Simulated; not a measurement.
```yaml
crystal:
  lattice:
    - [4.06417, 0.00000, 0.00000]
    - [0.00000, 4.06417, 0.00000]
    - [0.00000, 0.00000, 49.96813]
  atoms:
    - { symbol: Ga, position: [0.00000, 0.00000, 0.00217] }
    - { symbol: As, position: [0.50000, 0.00000, 0.03097] }
    - { symbol: Ga, position: [0.50000, 0.50000, 0.05974] }
    - { symbol: As, position: [0.00000, 0.50000, 0.08849] }
    - { symbol: Ga, position: [0.00000, 0.00000, 0.11723] }
    - { symbol: As, position: [0.50000, 0.00000, 0.14597] }
    - { symbol: Ga, position: [0.50000, 0.50000, 0.17472] }
    - { symbol: As, position: [0.00000, 0.50000, 0.20346] }
    - { symbol: Ga, position: [0.00000, 0.00000, 0.23220] }
    - { symbol: As, position: [0.50000, 0.00000, 0.26094] }
    - { symbol: Ga, position: [0.50000, 0.50000, 0.28969] }
    - { symbol: As, position: [0.00000, 0.50000, 0.31846] }
    - { symbol: Ga, position: [0.00000, 0.00000, 0.34726] }
    - { symbol: As, position: [0.50000, 0.00000, 0.37576] }
    - { symbol: In, position: [0.50000, 0.50000, 0.40919] }
    - { symbol: As, position: [0.00000, 0.50000, 0.44235] }
    - { symbol: In, position: [0.00000, 0.00000, 0.47552] }
    - { symbol: As, position: [0.50000, 0.00000, 0.50874] }
    - { symbol: In, position: [0.50000, 0.50000, 0.54193] }
    - { symbol: As, position: [0.00000, 0.50000, 0.57513] }
    - { symbol: In, position: [0.00000, 0.00000, 0.60832] }
    - { symbol: As, position: [0.50000, 0.00000, 0.64152] }
    - { symbol: In, position: [0.50000, 0.50000, 0.67472] }
    - { symbol: As, position: [0.00000, 0.50000, 0.70791] }
    - { symbol: In, position: [0.00000, 0.00000, 0.74111] }
    - { symbol: As, position: [0.50000, 0.00000, 0.77430] }
    - { symbol: In, position: [0.50000, 0.50000, 0.80751] }
    - { symbol: As, position: [0.00000, 0.50000, 0.84070] }
    - { symbol: In, position: [0.00000, 0.00000, 0.87391] }
    - { symbol: As, position: [0.50000, 0.00000, 0.90708] }
    - { symbol: In, position: [0.50000, 0.50000, 0.94024] }
    - { symbol: As, position: [0.00000, 0.50000, 0.97367] }
```

Levels used, each named beside its values: PBE (plane waves to 420 eV, PAW); r2SCAN (plane waves to 500 eV, PAW). Geometries and values that name no level are of the first. Spin–orbit coupling is left out; PBE gaps are too small against experiment. Its k-point mesh 8×8×1, Fermi–Dirac width 0.01 eV.

Q: This cell holds two materials in layers. Name them, and give its gap.

A: A (001) superlattice of 7 double layers of GaAs and 9 of InAs (both in the zinc blende type), in-plane lattice that of GaAs; the cell holds Ga7As16In9.
The strain of bulk InAs held on this lattice, in plane and along the normal comes out as -7.10 %, then +7.24 %. The PBE gap of the superlattice over the mesh and listed points off it comes out as under 0.05 eV, a closing that PBE's small gaps can cause and the r2SCAN gap of the superlattice over the mesh and listed points off it is 0.06 eV.
